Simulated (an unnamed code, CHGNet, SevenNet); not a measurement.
CdSiP₂ (model structure, started from the chalcopyrite type, I-42d, No. 122, 8 atoms in the cell): equilibrium lattice constant a by level of theory

No measured value is used here.

| level (code) | value (Å) |
|---|---|
| CHGNet 0.3.0 | 5.685 |
| SevenNet-0 | 5.756 |
| SevenNet-l3i5 | 5.731 |
| LDA (unnamed code) | 5.587 |
| PBE (unnamed code) | 5.724 |
| PBEsol (unnamed code) | 5.644 |
| PBE-D3(BJ) (unnamed code) | 5.661 |

The unnamed code's density-functional and Hartree–Fock values are scalar-relativistic unless marked +SOC, with PAW data made under PBE.

Machine-learned potentials (CHGNet 0.3.0, SevenNet-0, SevenNet-l3i5) are trained on DFT data: a solid inside that data is no test of them.

A model structure was made by putting elements into a prototype or built by hand; it is no filed structure, need not be a known phase, and can be a saddle point held by its symmetry.

The unnamed code is an electronic-structure program.
